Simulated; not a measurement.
**InP: response to strain**

Consider InP in the zinc blende structure (space group F-43m, No. 216; a = 5.878 Å). Axes: x, y, z lie along the cube axes.

Strains are applied to the cell and any free atomic positions relax.

All numbers come from PBEsol, no SOC.

Notes on the quantities. energy relative to the base: free energy F; pressure: mean of the normal stresses, compression positive.

```json
[
 {"change": "base", "band gap": "0.57 eV", "energy relative to the base": "0 meV/atom", "pressure": "0.00 GPa", "volume per atom": "25.39 Å³"},
 {"change": "tensor shear ε_xy = +1.43 %", "band gap": "0.46 eV", "energy relative to the base": "+2.8 meV/atom", "pressure": "0.00 GPa", "volume per atom": "25.39 Å³"},
 {"change": "tensor shear ε_xy = +1.14 %", "band gap": "0.48 eV", "energy relative to the base": "+1.8 meV/atom", "pressure": "0.00 GPa", "volume per atom": "25.39 Å³"},
 {"change": "tensor shear ε_xy = +2.00 %", "band gap": "0.41 eV", "energy relative to the base": "+5.5 meV/atom", "pressure": "0.01 GPa", "volume per atom": "25.38 Å³"},
 {"change": "tensor shear ε_xy = +1.71 %", "band gap": "0.44 eV", "energy relative to the base": "+4.0 meV/atom", "pressure": "0.01 GPa", "volume per atom": "25.38 Å³"},
 {"change": "tensor shear ε_xy = +0.57 %", "band gap": "0.53 eV", "energy relative to the base": "+0.4 meV/atom", "pressure": "0.00 GPa", "volume per atom": "25.39 Å³"},
 {"change": "tensor shear ε_xy = +0.86 %", "band gap": "0.51 eV", "energy relative to the base": "+1.0 meV/atom", "pressure": "0.00 GPa", "volume per atom": "25.39 Å³"}
]
```

No phonon test of stability was made.
